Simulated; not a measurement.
Antifluorite Li₂Te was calculated with r²SCANh (plane waves, PAW).

Run with plane-wave cutoff 520 eV, 8×8×8 k mesh, Fermi–Dirac smearing 0.01 eV, scalar-relativistic PAW data made under PBE.

Results at a series of volumes:

```json
[
 {"V (Å³/atom)": "21.759", "E − E_lowest (meV/atom)": "5.35", "P (GPa)": "1.549"},
 {"V (Å³/atom)": "22.414", "E − E_lowest (meV/atom)": "0.96", "P (GPa)": "0.624"},
 {"V (Å³/atom)": "22.904", "E − E_lowest (meV/atom)": "0.00", "P (GPa)": "0.012"},
 {"V (Å³/atom)": "23.477", "E − E_lowest (meV/atom)": "1.12", "P (GPa)": "-0.626"},
 {"V (Å³/atom)": "24.049", "E − E_lowest (meV/atom)": "4.39", "P (GPa)": "-1.191"}
]
```

Question: Estimate the bulk modulus from the pressures at 22.414 and 23.477 Å³/atom, and compare it with a fit to all energies.

Answer: B = −V dP/dV. Between V = 22.414 and 23.477 Å³/atom, dP/dV = (-0.626 − (0.624))/(23.477 − 22.414) = -1.18 GPa per Å³/atom; at the midpoint 22.946 Å³/atom this gives B ≈ 27.0 GPa. The third-order Birch–Murnaghan fit gives V0 = 22.914 Å³/atom, B0 = 27.1 GPa, B′ = 3.9, which lies within 1 % of that estimate.

Measured, for comparison: equilibrium volume per atom 23.06 Å³/atom (temperature not stated, not corrected to a static lattice; as tabulated in Syrotyuk et al. (2015), arXiv:1510.06546). Computed (rounded) less measured: equilibrium volume per atom -0.7 %. A static lattice is as a rule a little smaller and stiffer than an uncorrected measurement, which narrows the difference in the equilibrium volume per atom and would widen misses of the other sign.

Spin–orbit coupling is not included.

The computed numbers hold no vibrational or temperature effects.

The program is an electronic-structure code.
